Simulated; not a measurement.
Take BeS in the zinc blende structure (space group F-43m, No. 216; a = 4.8761 Å) as the base. Axes: x, y, z lie along the cube axes.

The values are results of PBE, spin-orbit coupling left out, not measurements.

For the base:

| Item | Value |
|---|---|
| Band gap | 3.15 eV |
| Electron mass | 0.84 mₑ along k, 0.29 mₑ across (at X) |

One thing is altered: uniaxial strain ε_zz = +1.00 %, all other strain components held at zero, atoms relaxed at fixed cell.

Problem. What does the calculation give for the band gap, electron mass, stress and energy relative to the base after the change?

Solution. The band gap drops by 0.021 eV (3.15 eV → 3.12 eV); the electron mass becomes 0.83 mₑ along k, 0.29 mₑ across (at X) (base: 0.84 mₑ along k, 0.29 mₑ across (at X)); the stress (xx, yy, zz, yz, xz, xy; compression positive) amounts to (-0.59, -0.59, -1.56, 0.00, 0.00, 0.00) GPa; the energy goes up by 0.7 meV/atom.

Effective masses come from finite differences of ±0.01 Å⁻¹. Along k means along the line from Γ to the band edge. Whether these cells are dynamically stable was not tested.
